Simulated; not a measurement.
A run: BaSnO3 with a change (strain tensor (xx, yy, zz, yz, xz, xy) = (−1.28, +1.23, +0.28, −0.68, −1.00, −0.29) %); r2SCAN, PAW, 500 eV (no SOC).

Input:

Input:
```yaml
crystal:
  lattice:
    - [4.0784152873, -0.0117741932, -0.041106394]
    - [-0.0117741932, 4.1821108138, -0.0280928119]
    - [-0.041106394, -0.0280928119, 4.1428635029]
  atoms:
    - { symbol: Ba, position: [0, 0, 0] }
    - { symbol: Sn, position: [0.5, 0.5, 0.5] }
    - { symbol: O, position: [0, 0.5, 0.5] }
    - { symbol: O, position: [0.5, 0.5, 0] }
    - { symbol: O, position: [0.5, 0, 0.5] }
basis: { ecutwfc: 500, ecutrho_ratio: 4, xc_grid: 4, fft_grid_basis: typed }
kpoints: { mp_grid: { grid: [8, 8, 8] } }
hamiltonian:
  xc: r2scan
  dispersion: none
  pseudopotentials: { kind: paw }
scf: { occupations: { method: fermi_dirac, width: 0.05 }, convergence: { dr2_threshold: 0.0000000005 } }
relax: { f_tol: 0.005, max_steps: 50 }
output: { forces: true, stress: true }
checkpoint: { write: state.ck, write_every: 1000 }
```

Output (explanatory and most iteration lines left out):

```
Relaxation: its limit of steps is 50 (relax.max_steps)
Pseudopotential: Ba, paw, valence charge 10
Pseudopotential: Sn, paw, valence charge 14
Pseudopotential: O, paw, valence charge 6
Crystal: 5 atoms, lattice volume = 70.651 Å³
Basis set: ecut = 500 eV, 1809 PW (Γ), exchange–correlation on 120×128×128 points (64 copies of the dense FFT grid, shifted against one another)
Bands: 26, of which v1, the nominal top of the filled ones, is band 21 counted from 1 (20 counted from 0)
Symmetry: 2 space group operations
Space group: P-1 (ITA 2), of the structure as read, at distance tolerance 4.1e-5 Å
k-points: 260 of 512
Functional: x = r2scan, c = r2scan; τ floored in thin density (d = 2e-4 eV/Å³)
SCF iter   1: F=—  HF=-13713.205131 eV  |F-HF|=—  |Δ(HF+E_count)|=         —  Δρ=1.00e-2  dr2=7.07e-2  dr2_τ=1.91e-1  ethr=1.77e-3  ⟨swp⟩=8.8  Hψ=39315  notcnv=0
SCF iter   2: F=—  HF=-13713.336507 eV  |F-HF|=—  |Δ(HF+E_count)|=   1.31e-1  Δρ=5.50e-3  dr2=1.18e-2  dr2_τ=1.61e-3  ethr=1.68e-4  ⟨swp⟩=2.9  Hψ=14352  notcnv=0  defer=256
SCF 1 converged in 9 iterations: F = -13713.334943 eV  dr2 = 2.37e-10
relax step   1: F+E_penalty+E_count = -13713.33494303 eV  Δ(F+E_penalty+E_count) = +0.000e0 eV  max|allowed force component| = 0.000e0 eV/Å  Δτ_max = 0.0000 Å  (9 SCF iters, accepted)
Crystal: 5 atoms, lattice volume = 70.651 Å³
SCF iter   1: F=—  HF=-13713.334943 eV  |F-HF|=—  |Δ(HF+E_count)|=         —  Δρ=5.80e-7  dr2=2.37e-10  dr2_τ=1.60e-11  ethr=1.00e-12  ⟨swp⟩=2.8  Hψ=38793  notcnv=0  defer=234
SCF iter   2: F=-13713.334943 eV  HF=-13713.334943 eV  |F-HF|=1.82e-12  |Δ(HF+E_count)|=  2.55e-11  Δρ=2.52e-7  dr2=3.68e-11  dr2_τ=5.76e-12  ethr=1.00e-12  ⟨swp⟩=4.8  Hψ=22876  notcnv=0
SCF 2 converged in 2 iterations: F = -13713.334943 eV  dr2 = 3.68e-11
SCF converged after 2 iterations
Free energy (F): -13713.334943 eV
Internal energy: -13713.334943 eV  (E = F + TS)
E sigma→0 (E₀):  -13713.334943 eV
Fermi energy:    10.575419 eV
--- Forces (eV/Å), atoms counted from 1 ---
  atom   1  Ba     0.00000000     0.00000000     0.00000000
  atom   2  Sn     0.00000000     0.00000000     0.00000000
  atom   3  O      0.00000000     0.00000000     0.00000000
  atom   4  O      0.00000000     0.00000000     0.00000000
  atom   5  O      0.00000000     0.00000000     0.00000000
--- Stress (GPa, compression-positive) ---
        2.581575       0.608263       2.080695
        0.608263      -2.463349       1.406085
        2.080695       1.406085      -0.672159
  P = ⅓ Tr σ = -0.1846 GPa (-1.846 kbar)
--- Relaxed structure (1 steps of the walk, 1 accepted, 0 SCFs on fresh bases) ---
  atoms:
    - { symbol: Ba, position: [0.0, 0.0, 0.0] }
    - { symbol: Sn, position: [0.5000000000000001, 0.5000000000000001, 0.5] }
    - { symbol: O, position: [0.0, 0.5000000000000001, 0.5] }
    - { symbol: O, position: [0.5, 0.5000000000000001, 0.0] }
    - { symbol: O, position: [0.5000000000000001, 4.336808689942018e-19, 0.5] }
```

No phonon test of stability was made. The cell was made from BaSnO3 in the cubic perovskite structure (space group Pm-3m, No. 221) by this change: strain tensor (xx, yy, zz, yz, xz, xy) = (−1.28, +1.23, +0.28, −0.68, −1.00, −0.29) %.
